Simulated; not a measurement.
Cells marked so need not be the phases stable at ambient conditions, and some may be hypothetical.

The gap is the functional's own, uncorrected, and κ follows it; spin-orbit coupling is left out. Mid-gap values are interpolated between the computed energies.

A. HfO2 (Fm-3m, fluorite, 3 atoms a cell, 10.6 Å³ an atom, 4 GPa at this level), along the normal of (111)
B. CdIn$_{2}$O$_{4}$ (Fd-3m, spinel, not sure to be the ambient phase, 14 atoms a cell, 14.0 Å³ an atom), along the normal of (001)
C. CdSe (P6_3mc, wurtzite, 4 atoms a cell, 29.0 Å³ an atom), along the normal of (100)

### Question
Put the candidates in order of mid-gap decay constant of the slowest evanescent state, highest first, for r2SCAN.

### Answer
A (0.44 1/Å), B (0.16 1/Å), C (0.08 1/Å)
